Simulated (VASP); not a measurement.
KF: energy against volume

KF (rock salt, Fm-3m, 19.909 Å³/atom and stress up to 0.02 GPa in the relaxed cell, cube axes along x, y and z) under an equal strain ε along all three axes. PBE in VASP (plane waves, PAW), 600 eV, 10×10×10 Γ-centred mesh, Gaussian smearing 0.05 eV; ions are relaxed, or left where forces stay under 0.02 eV/Å, within the symmetry of each cell.

Here V stands for volume and E for E less E0.

```
volume (Å³/atom)  E less E0 (meV/atom)  pressure (GPa)
----------------  --------------------  --------------
18.7384                           8.68            2.05
19.0267                           5.07            1.47
19.3179                           2.47            0.94
19.6121                           0.80            0.44
19.9093                           0.00           -0.02
20.2094                           0.03           -0.45
20.5125                           0.83           -0.84
20.8187                           2.38           -1.21
21.1279                           4.66           -1.54
21.7554                              ?               ?
```

Question: Fit E against V with the third-order Birch-Murnaghan form, a cubic in V^(-2/3), and predict the withheld value at V = 21.7554.

Answer: With u = V^(-2/3) - 0.136, the rows have u = 0.005746, 0.004311, 0.002897, 0.001505, 0.000133, -0.001218, -0.002549, -0.003861, -0.005153. Least squares gives E = -0.040 + 218.7·u + 222278·u² + 617070·u³. Residuals (row less fit): 0.007, -0.013, -0.004, 0.005, 0.007, 0.008, -0.007, -0.014, 0.009; standard error 0.012 (degrees of freedom: 5). Its minimum lies at u = -0.000493, so V0 = (0.135507)^(-3/2) = 20.05. There d²E/du² = 442700 and d³E/du³ = 3702000, so B0 = (4/9) × 20.05^(-7/3) × 442700 × 0.160218 = 28.9 GPa (the last factor turns the table's units into GPa), and B0' = 4 + (2/3) × 0.135507 × (3702000)/442700 = 4.8. B0' rests on the cubic coefficient alone and has a standard error of 0.2 from these residuals. At the withheld row, u = -0.007682, so E = -0.040 + 218.7 × (-0.007682) + 222278 × (-0.007682)² + 617070 × (-0.007682)³ = 11.118 meV/atom. The calculation gives 11.10 meV/atom, 0.018 meV/atom below the prediction (0.2 % of the range of E in the table). The row lies outside the fitted rows, so this is an extrapolation. From the scatter of the fitted rows alone, a prediction at this place has a standard error of 0.048 meV/atom, so the miss is 0.4 times that.

The pressure column is nearly zero at 19.9093 Å³/atom, while the fitted energy is lowest at 20.05. The computed stress thus has an offset against the slope of the energy (Pulay stress, from the finite plane-wave basis, is the usual cause), which is as large as the pressures near equilibrium. The "relaxed cell" is the one where this stress nearly vanishes, not the minimum of the energy curve.

Other structures, which can take over under pressure, weren't tried. The same form fitted to the pressure column gives B0' = 4.8; series where the two differ by over 0.4 aren't shown. Rows are the converged runs of the series near zero and its far end, less any whose ions stayed unrelaxed beside relaxed ones; series whose fitted rows scatter by over a few per cent of the range, as at a crossing or softening among them, aren't shown in this form.
